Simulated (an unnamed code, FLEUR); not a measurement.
An unnamed-code input for a self-consistent single point of MoSi2 (P1, 3 atoms in the cell) (DFT, LDA (PW92), plane waves, default PAW files made with PBE):

Unnamed-code input:
```yaml
crystal:
  lattice:
    - [-1.605000, 1.605000, 3.925000]
    - [1.605000, -1.605000, 3.925000]
    - [1.605000, 1.605000, -3.925000]
  atoms:
    - { symbol: Si, position: [0.654979, 0.672185, 0.005634] }
    - { symbol: Si, position: [0.343579, 0.348455, 0.028312] }
    - { symbol: Mo, position: [0.001442, -0.020640, -0.033946] }
kpoints:
  mp_grid: { grid: [5, 5, 7] }
hamiltonian:
  xc: lda
  pseudopotentials: { kind: paw }
scf:
  occupations: { method: fermi_dirac, width: 0.1 eV }
output:
  forces: true
  eigenvalues: true
  stress: true
```

Question: Write the same calculation as an input for FLEUR.

Answer: This is the input that was run; spellings and numerical settings could be chosen otherwise.

Input of the input generator:

```
MoSi2
&input film=f /
-1.6050000000 1.6050000000 3.9250000000
1.6050000000 -1.6050000000 3.9250000000
1.6050000000 1.6050000000 -3.9250000000
1.8897261246
1.0 1.0 1.0

3
14 0.6549790000 0.6721850000 0.0056340000
14 0.3435790000 0.3484550000 0.0283120000
42 0.0014420000 -0.0206400000 -0.0339460000

&comp jspins=1 /
&exco xctyp='pz' /
&kpt div1=5 div2=5 div3=7 /
&end /
```

```xml
<?xml version="1.0" encoding="UTF-8" standalone="no"?>
<fleurInput fleurInputVersion="0.39">
   <comment>
      MoSi2                                                                                               
   </comment>
   <calculationSetup>
      <cutoffs Kmax="4.6" Gmax="13.8" GmaxXC="13.8" numbands="0"/>
      <scfLoop itmax="100" minDistance="0.00001" maxIterBroyd="40" imix="Anderson" alpha="0.05" precondParam="0.0" spinf="2.0"/>
      <coreElectrons ctail="T" frcor="F" kcrel="0" coretail_lmax="0"/>
      <xcFunctional name="pz" relativisticCorrections="F"/>
      <magnetism jspins="1"/>
      <soc l_soc="F" theta="0.0" phi="0.0" spav="F"/>
      <expertModes spex="0" secvar="F"/>
      <geometryOptimization l_f="T" forcealpha="1.0" forcemix="BFGS" epsdisp="0.00001" epsforce="0.00001"/>
      <ldaU l_linMix="F" mixParam="0.05" spinf="1.0"/>
   </calculationSetup>
   <cell>
      <bzIntegration valenceElectrons="22.0" mode="hist" fermiSmearingEnergy="0.00367493">
         <kPointListSelection listName="default-1"/>
         <!-- k-points included here -->
         <xi:include xmlns:xi="http://www.w3.org/2001/XInclude" href="kpts.xml"> </xi:include>
      </bzIntegration>
      <!-- symmetry operations included here -->
      <xi:include xmlns:xi="http://www.w3.org/2001/XInclude" href="sym.xml"> </xi:include>
      <bulkLattice scale="1.0">
         <bravaisMatrix>
            <row-1>   -3.0330104299829999     3.0330104299829999     7.4171750390549995</row-1>
            <row-2>    3.0330104299829999    -3.0330104299829999     7.4171750390549995</row-2>
            <row-3>    3.0330104299829999     3.0330104299829999    -7.4171750390549995</row-3>
         </bravaisMatrix>
      </bulkLattice>
   </cell>
   <atomSpecies>
      <species name="Silicon (Si)" element="Si" atomicNumber="14">
         <mtSphere radius="1.73" gridPoints="599" logIncrement="0.019"/>
         <atomicCutoffs lmax="8" lnonsphr="6"/>
         <electronConfig flipSpins="F">
            <coreConfig>(1s1/2) (2s1/2) (2p1/2) (2p3/2)</coreConfig>
            <valenceConfig>(3s1/2) (3p1/2) (3p3/2)</valenceConfig>
            <stateOccupation state="(3p1/2)" spinUp="0.3333333333333" spinDown="0.3333333333333"/>
            <stateOccupation state="(3p3/2)" spinUp="0.6666666666667" spinDown="0.6666666666667"/>
         </electronConfig>
         <energyParameters s="3" p="3" d="3" f="4"/>
      </species>
      <species name="Molybdenum (Mo)" element="Mo" atomicNumber="42">
         <mtSphere radius="2.66" gridPoints="919" logIncrement="0.014"/>
         <atomicCutoffs lmax="10" lnonsphr="8"/>
         <electronConfig flipSpins="F">
            <coreConfig>(1s1/2) (2s1/2) (2p1/2) (2p3/2) (3s1/2) (3p1/2) (3p3/2) (3d3/2) (3d5/2)</coreConfig>
            <valenceConfig>(4s1/2) (4p1/2) (4p3/2) (5s1/2) (4d3/2) (4d5/2)</valenceConfig>
            <stateOccupation state="(5s1/2)" spinUp="0.5" spinDown="0.5"/>
            <stateOccupation state="(4d3/2)" spinUp="1.0" spinDown="1.0"/>
            <stateOccupation state="(4d5/2)" spinUp="1.5" spinDown="1.5"/>
         </electronConfig>
         <energyParameters s="5" p="5" d="4" f="4"/>
         <lo type="SCLO" l="0" n="4" eDeriv="0"/>
         <lo type="SCLO" l="1" n="4" eDeriv="0"/>
      </species>
   </atomSpecies>
   <atomGroups>
      <atomGroup species="Silicon (Si)">
         <relPos label="                   1">-.3450210000 -.3278150000 .0056340000</relPos>
         <force calculate="T" relaxXYZ="TTT"/>
      </atomGroup>
      <atomGroup species="Silicon (Si)">
         <relPos label="                   2">.3435790000 .3484550000 .0283120000</relPos>
         <force calculate="T" relaxXYZ="TTT"/>
      </atomGroup>
      <atomGroup species="Molybdenum (Mo)">
         <relPos label="                   3">.0014420000 -.0206400000 -.0339460000</relPos>
         <force calculate="T" relaxXYZ="TTT"/>
      </atomGroup>
   </atomGroups>
   <output dos="F" band="F" slice="F">
      <checks vchk="F" cdinf="F"/>
      <bandDOS minEnergy="-.5*Htr" maxEnergy="0.5*Htr" sigma="0.015" storeEVData="T"/>
      <vacuumDOS vacdos="F" integ="F" star="F" nstars="0" locx1="0.0" locy1="0.0" locx2="0.0" locy2="0.0" nstm="0" tworkf="0.0"/>
      <unfoldingBand unfoldBand="F" supercellX="1" supercellY="1" supercellZ="1"/>
      <plotting iplot="0" polar="F">
         <plot TwoD="T" vec1="  1.0  0.0  0.0" vec2="  0.0  1.0  0.0" vec3="  0.0  0.0  1.0" zero="  0.0  0.0  0.0" file="plot"/>
      </plotting>
      <chargeDensitySlicing numkpt="0" minEigenval="0.0" maxEigenval="0.0" nnne="0" pallst="F"/>
      <specialOutput eonly="F"/>
      <magneticCircularDichroism mcd="F" energyLo="-10.0" energyUp="0.0"/>
   </output>
  <!-- We include the file relax.xml here to enable relaxations (see documentation) -->
  <xi:include xmlns:xi="http://www.w3.org/2001/XInclude" href="relax.xml"> <xi:fallback/> </xi:include>
</fleurInput>
```

Basis settings and potentials, where a program has them, do not carry over. This input uses DFT, LDA (Perdew-Zunger), all-electron FLAPW (FLEUR), scalar-relativistic valence. LDA parametrisations can differ slightly between programs.

The starting cell has typed, rounded lattice constants, without a prior relaxation at this level. Its atoms were displaced at random from the sites of space group no. 139.
